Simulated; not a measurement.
Defect migration in MgF2 (Pnnm): interstitial H, charge state +1. Method: PBE, PAW (plane waves to 420 eV).

Settings: 72 host sites, the relaxed PBE lattice, the Γ point alone, smearing 0.01 eV, spin-restricted, no image-charge correction. Energies are static. The charge state is imposed; whether it is stable for some Fermi level was not computed. Sites that were not tried may lie lower.

Barriers: single points on a 2×2×2 k-point mesh shifted by half a step at the bands' geometries.

A. several atoms move together, H the farthest; the atom moves 1.02 Å along (0.03, 0.17, 0.21) of the unit cell; the moving atom starts with neighbours F at 1.17, F at 1.18 Å and ends with F at 1.12, F at 1.23; Mg at 2.15 Å; saddle order not checked.
B. several atoms move together, H the farthest; the atom moves 1.28 Å along (0.23, -0.07, -0.20) of the unit cell; the moving atom starts with neighbours F at 1.12, F at 1.23; Mg at 2.15 Å and ends with F at 1.11, F at 1.24; Mg at 2.05 Å; the start lies 0.16 eV above the lowest site run; saddle order not checked.

Problem. Rank these by forward barrier (lowest first), as PBE, PAW gives it.

Solution. A (0.22 eV), B (0.44 eV)
